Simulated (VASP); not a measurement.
Be2C: transverse stress against strain

Be2C (antifluorite, Fm-3m, 6.761 Å³/atom and stress up to 0.18 GPa in the relaxed cell, cube axes along x, y and z) under an equal strain ε along x and y, with z held. PBE in VASP (plane waves, PAW), 600 eV, 12×12×12 Γ-centred mesh, Gaussian smearing 0.05 eV; ions are relaxed, or left where forces stay under 0.02 eV/Å, within the symmetry of each cell. Stress is positive for a compressed cell.

Here s stands for strain and y for stress zz.

| strain (%) | stress zz (GPa) |
|---|---|
| -3.00 | ? |
| -1.50 | 0.79 |
| -1.00 | 0.57 |
| -0.50 | 0.36 |
| 0.00 | 0.18 |
| 0.50 | 0.01 |
| 1.00 | -0.14 |
| 1.50 | -0.27 |

Taking a straight line for y over the 7 complete rows: Means: s 0, y 0.214. About the means, the sum of products is -2.4750 and the sum of squares of s is 7.0000; the slope is their ratio. Least squares gives y = 0.214 - 0.3536·s. Residuals (row less fit): 0.046, 0.002, -0.031, -0.034, -0.027, 0.000, 0.046; standard error 0.038 (degrees of freedom: 5). The slope gives the elastic constant 2C12 = 35 ± 1 GPa (± standard error of the fit, which holds the terms cut off).

Problem. What does the fit predict for y at s = -3.00, and how far is the calculated value from it?

Solution. y = 0.214 - 0.3536 × (-3.0) = 1.275 GPa. The calculation gives 1.62 GPa, 0.345 GPa above the prediction (18.3 % of the range of y in the table). The row lies outside the fitted rows, so this is an extrapolation. From the scatter of the fitted rows alone, a prediction at this place has a standard error of 0.059 GPa, so the miss is 5.8 times that.

A polynomial of degree 2 through the 12 other runs of the series gives 1.60 there, so most of the miss is curvature that the fit leaves out. Rows are the converged runs of the series near zero and its far end, less any whose ions stayed unrelaxed beside relaxed ones; series whose fitted rows scatter by over a few per cent of the range, as at a crossing or softening among them, aren't shown in this form. Most that stay on the fit to the last digits aren't either.
